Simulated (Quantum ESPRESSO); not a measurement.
A working Quantum ESPRESSO input for CaH₂ (Cmcm, 6 atoms in the cell) (DFT, LDA (PW92), plane waves, PseudoDojo standard norm-conserving (LDA) pseudopotentials):

```fortran
&control
   calculation = 'scf'
   outdir = './work'
   pseudo_dir = './'
   tprnfor = .true.
   tstress = .true.
/
&system
   ibrav = 9
   celldm(1) = 7.207169775
   celldm(2) = 1.74788705436
   celldm(3) = 1.41128669829
   nat = 6
   ntyp = 2
   ecutwfc = 75
   occupations = 'fixed'
   nbnd = 16
/
&electrons
   conv_thr = 1.0d-10
/
ATOMIC_SPECIES
Ca    40.0780  Ca.upf
H      1.0080  H.upf
ATOMIC_POSITIONS crystal
Ca   -0.164370000    0.835630000   -0.750000000
Ca   -0.835630000    0.164370000   -0.250000000
H    -0.832150000    0.167850000   -0.750000000
H    -0.167850000    0.832150000   -0.250000000
H    -0.500000000    0.500000000   -0.500000000
H    -0.500000000    0.500000000    0.000000000
K_POINTS automatic
5 5 3  0 0 0
```

The run converged in 9 iterations: free energy E − TS -2170.7983 eV; top of the valence band (on the code's own zero) 6.84 eV; gap on the k-point mesh 0.74 eV; pressure -4.97 GPa; largest force (vector length) 0.010 eV/Å. Each of these slips is then made, one at a time:

(1)
```diff
+   electron_maxstep = 2
```

(2)
```diff
-   nbnd = 16
+   nbnd = 25
-Ca    40.0780  Ca.upf
-H      1.0080  H.upf
+Ca    40.0780  H.upf
+H      1.0080  Ca.upf
-Ca   -0.164370000    0.835630000   -0.750000000
-Ca   -0.835630000    0.164370000   -0.250000000
-H    -0.832150000    0.167850000   -0.750000000
-H    -0.167850000    0.832150000   -0.250000000
-H    -0.500000000    0.500000000   -0.500000000
-H    -0.500000000    0.500000000    0.000000000
+Ca  -0.164370000    0.835630000   -0.750000000
+Ca  -0.835630000    0.164370000   -0.250000000
+H   -0.832150000    0.167850000   -0.750000000
+H   -0.167850000    0.832150000   -0.250000000
+H   -0.500000000    0.500000000   -0.500000000
+H   -0.500000000    0.500000000    0.000000000
```

Question: What happens in each case?

Answer: 
(1) An iteration limit that is too low. The run ended unconverged after 2 iterations.

(2) Potential files assigned to the wrong elements. The run converged in 9 iterations without an error; against the sound input the pressure goes from -4.97 to 42.20 GPa and the largest force goes from 0.010 to 0.027 eV/Å. The highest filled level (15.08 eV) now lies above the lowest empty one (14.13 eV): the swapped cell is a metal, which fixed occupations fill wrongly, so its pressure and forces aren't those of its ground state.

The starting cell comes from a database of computed structures (which also holds hypothetical and non-ambient phases and stackings), without a prior relaxation at this level. This Cmcm cell isn't the ambient phase of CaH₂, which is Pnma. Its lattice was rescaled by a random factor within 2.5 % of one. In the base run, with a pressure of about -5 GPa the cell is away from its equilibrium volume at this level.

Left out of this page: 3 runs of the series outside the window shown, repeating another row's setting, or not comparable.
